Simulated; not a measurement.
A worked fit of the energy of slabs against their depth, with one run withheld: a (111) slab of BaF2 (cut from a parent of space group no. 225; 6 atoms in the cell)

```yaml
crystal:
  lattice:
    - [4.37091, 0.00000, 0.00000]
    - [2.18546, 3.78532, 0.00000]
    - [0.00000, 0.00000, 19.35318]
  atoms:
    - { symbol: Ba, position: [0.00000, 0.00000, 0.40780] }
    - { symbol: Ba, position: [0.33333, 0.33333, 0.59220] }
    - { symbol: F, position: [0.66667, 0.66667, 0.36170] }
    - { symbol: F, position: [0.33333, 0.33333, 0.45390] }
    - { symbol: F, position: [0.00000, 0.00000, 0.54610] }
    - { symbol: F, position: [0.66667, 0.66667, 0.63830] }
```
(The smallest cell of the table.)

Method: PBE, PAW files (plane waves).

Base settings: basis.ecutwfc = 420 eV; kpoints.mp_grid.grid = 6 6 1; hamiltonian.xc = pbe; hamiltonian.pseudopotentials = {kind: paw} (the program's default PAW files); scf.occupations.method = fermi_dirac; scf.occupations.width = 0.01 eV.

The starting cell has typed, rounded lattice constants, without a prior relaxation at this level. The slab is cut from that crystal, and its faces are unrelaxed. Its lattice was rescaled by up to half a per cent. Spin polarisation is off, though cut faces can carry moments; a gap of a slab can lie between surface states.

Deep slabs follow E = 2Aγ + N·e, so a straight line through E against N gives the surface energy without a separate bulk run; a round N·e is taken off to keep the numbers short. The area A is 16.545 Å².

| atoms N | E − N·(-2524.166 eV) (eV) |
|---|---|
| 6 | 0.4037 |
| 9 | 0.3378 |
| 12 | 0.2704 |
| 15 | ? |
| 18 | 0.1359 |
| 21 | 0.0688 |
| 24 | 0.0016 |

**Question.** Fit the line to the 6 rows given and predict the withheld one.

**Answer.** Means: x̄ = 15.000, ȳ = 0.20303. Σ(x − x̄)(y − ȳ) = -5.636 and Σ(x − x̄)² = 252.0, so b = -0.02237 and a = ȳ − b·x̄ = 0.53858; γ = a/2A = 0.261 J/m² (unrelaxed) and e = -2524.1884 eV per atom. The largest residual of the fitted rows is 0.00066. At x = 15 the line gives 0.2030 eV. The run gave 0.2030 eV, a miss of 0.0000 eV. The table is a window of a longer ladder. The rows were chosen because the form fits them, the withheld one included, so this shows the method and is no test of the form.

Left out of this page: 1 run of the series outside the window shown, repeating another row's setting, or not comparable.

Keys are those of the program.
